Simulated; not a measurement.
Consider Rh₂Ge (space group Pnma, No. 62; a = 5.515 Å, b = 4.052 Å, c = 7.653 Å).

All numbers come from PBE/PAW, scalar-relativistic without spin-orbit coupling, earlier PAW set.

One change was made to it. Results:

The volume per atom shrinks by 0.20 Å³ to 14.05 Å³; the band gap stays zero.

Q: Which of these changes matches the shifts?
(A) pressure −1 GPa
(B) pressure 3 GPa
(C) pressure 7 GPa
(D) pressure 30 GPa

A: B, pressure 3 GPa. For comparison, the volume per atom in the other runs: pressure 30 GPa gives 12.75 Å³; pressure −1 GPa gives 14.33 Å³; pressure 7 GPa gives 13.80 Å³.

Load acts through the strain it causes; cell and atoms are relaxed under it. Whether these cells are dynamically stable was not tested. No other phases were tried under pressure. The final runs are not spin-polarised. A zero or small gap of Rh2Ge can be the functional's error rather than a property of the material.
